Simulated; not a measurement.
## YMn2 under a change: ↑↓↑↓↑↓↑↓ start, q = (0, 1/2, 1/2), 12 atoms

Consider YMn$_{2}$ in the cubic Laves (MgCu2 type) structure (space group Fd-3m, No. 227; a = 7.122 Å; ferromagnetic).

It is then changed as follows: the moments start antiparallel in the pattern ↑↓↑↓↑↓↑↓ in a 12-atom cell (cell doubled with q = (0, 1/2, 1/2) in the reciprocal basis of the base), and the cell is relaxed again.

Computed with PBEsol/PAW, without spin-orbit coupling. Γ-centred 9×9×7 mesh, Fermi–Dirac width 0.05 eV, for the changed cell.

```tsv
quantity	base	changed	shift
volume per atom	15.05 Å³	15.57 Å³	+0.52 Å³
space group (of the atoms, moments ignored)	Fd-3m (No. 227)	I-4m2 (No. 119)	–
shortest interatomic distance	2.518 Å	2.510 Å	-0.008 Å
energy relative to the base (σ→0) (to 0.01 eV only: unlike meshes or grids)	0.00 eV/atom	-0.04 eV/atom	-0.04 eV/atom
band gap	zero	zero	–
magnetic state	ferromagnetic	antiferromagnetic (moments cancel)	–
largest site moment	0.38 μB	1.63 μB	+1.25 μB
```

Other magnetic orders, which the real material may have, were not ruled out. No phonon test of stability was made. Starting moments died away, wholly or in part, for the base; another magnetic solution may exist.
